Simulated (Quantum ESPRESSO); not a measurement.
Quantum ESPRESSO run on LiLaO3 (Pm-3m, 5 atoms in the cell): self-consistent single point.

Computed with PBEsol, spin-orbit coupling, PseudoDojo fully relativistic norm-conserving (PBESOL) pseudopotentials (plane waves; Quantum ESPRESSO 7.5).

```xyz
5
Lattice="3.8226 0.0000 0.0000 0.0000 3.8226 0.0000 0.0000 0.0000 3.8226" Properties=species:S:1:pos:R:3 pbc="T T T"
Li     1.9113     1.9113     1.9113
La     0.0000     0.0000     0.0000
O      1.9113     1.9113     0.0000
O      0.0000     1.9113     1.9113
O      1.9113     0.0000     1.9113
```

Reference input (self-consistent single point, DFT, PBEsol, plane waves, GBRV 1.5 ultrasoft (PBESOL) pseudopotentials): ecutwfc = 40 Ry; ecutrho = 200 Ry; occupations = smearing; smearing = fd; degauss = 0.0073499 Ry; potentials = {Li: li_pbesol_v1.4.uspp.F.UPF, La: la_pbesol_v1.uspp.F.UPF, O: o_pbesol_v1.2.uspp.F.UPF}; K_POINTS = automatic 6 6 6 0 0 0; conv_thr = 1e-10 Ry. This run's input differs from it in these lines:

```diff
@@ -12,4 +12,3 @@
     ntyp = 3
-    ecutwfc = 40
-    ecutrho = 200
+    ecutwfc = 110
     occupations = 'smearing'
@@ -17,2 +16,4 @@
     degauss = 0.0073499
+    noncolin = .true.
+    lspinorb = .true.
 /
@@ -22,5 +23,5 @@
 ATOMIC_SPECIES
-Li     6.9400  li_pbesol_v1.4.uspp.F.UPF
-La   138.9055  la_pbesol_v1.uspp.F.UPF
-O     15.9990  o_pbesol_v1.2.uspp.F.UPF
+Li     6.9400  Li.upf
+La   138.9055  La.upf
+O     15.9990  O.upf
 CELL_PARAMETERS angstrom
```

The program printed (abridged):

```
     Self-consistent Calculation

     iteration #  1     ecut=   110.00 Ry     beta= 0.70

     total energy              =    -183.41708552 Ry
     estimated scf accuracy    <       0.55142785 Ry

     iteration #  2     ecut=   110.00 Ry     beta= 0.70

     total energy              =    -183.50682788 Ry
     estimated scf accuracy    <       0.85410993 Ry

     iteration #  3     ecut=   110.00 Ry     beta= 0.70

     total energy              =    -183.69721340 Ry
     estimated scf accuracy    <       0.00440999 Ry

   [... 9 blocks of this kind left out ...]

     iteration # 13     ecut=   110.00 Ry     beta= 0.70

     total energy              =    -183.71298183 Ry
     estimated scf accuracy    <          1.2E-10 Ry

     iteration # 14     ecut=   110.00 Ry     beta= 0.70
     End of self-consistent calculation

     the Fermi energy is     8.8408 ev

!    total energy              =    -183.71298183 Ry
     estimated scf accuracy    <          3.2E-11 Ry
     smearing contrib. (-TS)   =      -0.01417677 Ry
     internal energy E=F+TS    =    -183.69880506 Ry

     convergence has been achieved in  14 iterations

     Forces acting on atoms (cartesian axes, Ry/au):

     atom    1 type  1   force =     0.00000000    0.00000000    0.00000000
   [... zero for the other atoms too ...]

     Total force =     0.000000     Total SCF correction =     0.000000

          total   stress  (Ry/bohr**3)                   (kbar)     P=      -78.80
  -0.00053566   0.00000000   0.00000000          -78.80        0.00        0.00
   0.00000000  -0.00053566   0.00000000            0.00      -78.80        0.00
   0.00000000   0.00000000  -0.00053566            0.00        0.00      -78.80

   JOB DONE.
```

The run converged in 14 iterations. Against the reference run the pressure goes from -7.46 to -7.88 GPa. The full log also holds: “c_bands:  2 eigenvalues not converged”. The full log also holds: “c_bands:  3 eigenvalues not converged”.

The starting cell comes from a database of computed structures (which also holds hypothetical and non-ambient phases and stackings), without a prior relaxation at this level. With a pressure of about -8 GPa the cell is away from its equilibrium volume at this level.

Cost on one core of a shared machine: roughly 7 min.
